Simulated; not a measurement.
By hand: energy of one form of ScGa3N4 over another

Consider the energy of one form of ScGa3N4 over another. The value is E(A) − E(B), in meV per atom.

A: ScGa3N4 (C2), 32 atoms in the primitive cell; this is a structure built by hand that this text hasn't matched to a measured one. Conventional cell: a = 11.693 Å, b = 6.716 Å, c = 10.432 Å, α = 90.00°, β = 90.58°, γ = 90.00°.

B: ScGa3N4 (P1), 32 atoms in the cell; this is a structure built by hand that this text hasn't matched to a measured one. Conventional cell: a = 6.582 Å, b = 6.586 Å, c = 10.616 Å, α = 90.02°, β = 90.03°, γ = 119.95°.

Setting: static, neutral cells (PAW) whose structures rest at the PBE level. The program runs with its default PAW set. Other levels take these structures. The lattices are those relaxed with PBE, so at other levels the solids can be strained, which adds to the spread. B is relaxed from a start prepared with the learned potential CHGNet, A straight from its start as built, both on a coarser mesh till forces fall under 0.03 eV/Å. A dispersion term (D3(BJ), or D4 for r2SCAN) was computed beside these levels and is taken off wherever the name lacks it. Space groups of crystals are read within 0.01 Å. No phonons were computed, so the higher form may be unstable once its symmetry is let go.

Total energies of the cells in eV, at zero smearing width. They compare only within one column; the weights balance every element.

```csv
cell,atoms,weight,PBE,PBE+D3(BJ)
A: ScGa3N4 (C2),32,+1,-60103.27589,-60111.23492
B: ScGa3N4 (P1),32,−1,-60105.93495,-60114.13745
```

PBE: (-60103.27589) − (-60105.93495) = 2.659 eV; dividing by 32 atoms gives 83 meV/atom.

PBE+D3(BJ): (-60111.23492) − (-60114.13745) = 2.903 eV; dividing by 32 atoms gives 91 meV/atom.

What follows from the PBE value: Against the thermal energy at 300 K, k_BT = 25.9 meV, the difference of 83.1 meV per atom is 3.2 k_BT. To turn the order at 1000 K, where k_BT = 86.2 meV, the higher one would need 0.96 k_B per atom more entropy.
